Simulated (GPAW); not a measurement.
Worked example: self-consistent single point of HfO₂ (P4_2/nmc, 6 atoms in the cell) in GPAW.

Computed with PBEsol, GPAW PAW datasets PBEsol (made by gpaw-setup) (plane waves; GPAW).

```
CELL_PARAMETERS angstrom
      3.61068     0.00000     0.00000
      0.00000     3.61068     0.00000
      0.00000     0.00000     5.24840
ATOMIC_POSITIONS crystal
  Hf 0.50000 0.50000 0.50000
  Hf 0.00000 0.00000 0.00000
  O  0.00000 0.50000 0.69721
  O  0.00000 0.50000 0.19721
  O  0.50000 0.00000 0.80279
  O  0.50000 0.00000 0.30279
```

Reference input (self-consistent single point, DFT PBE, plane waves, GPAW PAW datasets PBE (gpaw-data 1.0.1)): mode = pw; ecut = 950 eV; xc = PBE; kpts = 5 5 3; mesh shift (steps) = 0 0 0; occupations.name = fermi-dirac; occupations.width = 0.05 eV; nbands = -4; convergence.density = 1e-05 e/electron; convergence.energy = 1e-05 eV/electron; convergence.bands = -2; symmetry.symmorphic = false. This run's input differs from it in these lines:

```diff
@@ -17,3 +17,3 @@
 calc = GPAW(mode=PW(950),
-            xc='PBE',
+            xc='PBEsol',
             kpts=(5, 5, 3),
```

Its files differ too (potentials: GPAW PAW datasets PBEsol (made by gpaw-setup)).

Output, abridged:

```
     iter     time        total  log10-change:
                         energy   eigst   dens
iter:   1 --:--:--   -66.299436   +0.49
iter:   2 --:--:--   -64.270092   -0.56  -0.89
iter:   3 --:--:--   -58.616562   +0.48  -0.94
iter:   4 --:--:--   -58.911280   -0.44  -1.32
iter:   5 --:--:--   -59.532975   -1.14  -1.40
   [... 18 lines left out ...]
iter:  24 --:--:--   -58.943378   -3.47  -3.34
iter:  25 --:--:--   -58.943725   -3.88  -3.12
iter:  26 --:--:--   -58.942802   -3.47  -2.99
iter:  27 --:--:--   -58.942843   -4.37  -4.04
iter:  28 --:--:--   -58.942852c  -5.14  -4.26
iter:  29 --:--:--   -58.942854c  -5.78  -4.27
iter:  30 --:--:--   -58.942854c  -5.19  -4.30
iter:  31 --:--:--   -58.942854c  -6.01  -4.38
iter:  32 --:--:--   -58.942867c  -5.25  -4.35
   [... 3 lines left out ...]
iter:  36 --:--:--   -58.942852c  -5.20  -3.76
iter:  37 --:--:--   -58.942859c  -4.83  -4.24
iter:  38 --:--:--   -58.942853c  -6.27  -4.09
iter:  39 --:--:--   -58.942853c  -7.39  -4.79
iter:  40 --:--:--   -58.942852c  -7.45c -5.03c
Converged after 40 iterations.

Dipole moment: (0.000000, 0.000000, 0.000000) |e|*Ang

Energy contributions relative to reference atoms: (reference = -827660.618381)

Kinetic:        +36.390542
Potential:      -46.575243
External:        +0.000000
XC:             -49.312851
Entropy (-ST):   -0.000000
Local:           +0.554700
SIC:             +0.000000
--------------------------
Free energy:    -58.942852
Extrapolated:   -58.942852

Showing only first 2 kpts
 Kpt  Band  Eigenvalues  Occupancy
  0    22      6.92744    2.00000
  0    23      6.92744    2.00000
  0    24     11.46512    0.00000
  0    25     11.49796    0.00000

  1    22      6.98229    2.00000
  1    23      6.98229    2.00000
  1    24     11.79225    0.00000
  1    25     11.97251    0.00000

Fermi level: 8.57063

Gap: 4.483 eV
Transition (v -> c):
   [... lines left out ...]
Direct gap: 4.538 eV
   [... lines left out ...]
  0 Hf    0.00000    0.00000    0.00000
  1 Hf    0.00000    0.00000    0.00000
  2 O     0.00000    0.00000   -0.04536
  3 O     0.00000    0.00000   -0.04536
  4 O     0.00000    0.00000    0.04536
  5 O     0.00000    0.00000    0.04536

Stress tensor:
     0.052247     0.000000     0.000000
     0.000000     0.052247     0.000000
     0.000000     0.000000     0.051422
Stress (GPa, Voigt): [8.3709 8.3709 8.2387 0.     0.     0.    ]
```

The run converged in 40 iterations. GPAW prints stress with tension positive. Against the reference run the largest force goes from 0.004 to 0.045 eV/Å and the gap on the mesh goes from 4.606 to 4.483 eV.

At such cutoffs GPAW's stress carries a finite-basis (Pulay) error, which enters relaxed cells too; its log prints stress with tension positive.

The starting cell comes from a database of computed structures (which also holds hypothetical and non-ambient phases and stackings), without a prior relaxation at this level. Its lattice was rescaled by a random factor within 2.5 % of one. Spin-orbit coupling is off.

Cost on one core of a shared machine: roughly 3 min.
